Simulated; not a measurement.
Consider CaS in the rock salt structure (space group Fm-3m, No. 225; a = 5.712 Å). Axes: x, y, z lie along the cube axes.

Level of theory: PBE, spin-orbit coupling left out.

Now apply this change: uniaxial strain ε_zz = +3.00 %, all other strain components held at zero, atoms relaxed at fixed cell.

Task: Predict the stress tensor and what it implies for the stiffness.

Result: Stress of the strained cell less that of the base (GPa, compression positive):
```
  -0.68    0.00    0.00
   0.00   -0.68    0.00
   0.00    0.00   -3.05
```

Then −Δσ_ii/ε with ε = 0.0300 gives secant stiffness values (nonlinear terms included at this strain): C33 ≈ 102 GPa, C13 ≈ 23 GPa and C23 ≈ 23 GPa.

As a check, the harmonic strain energy −½ V₀ Δσ:ε is 6.7 meV/atom; the computed energy rise is 7.1 meV/atom.

Whether these cells are dynamically stable was not tested.
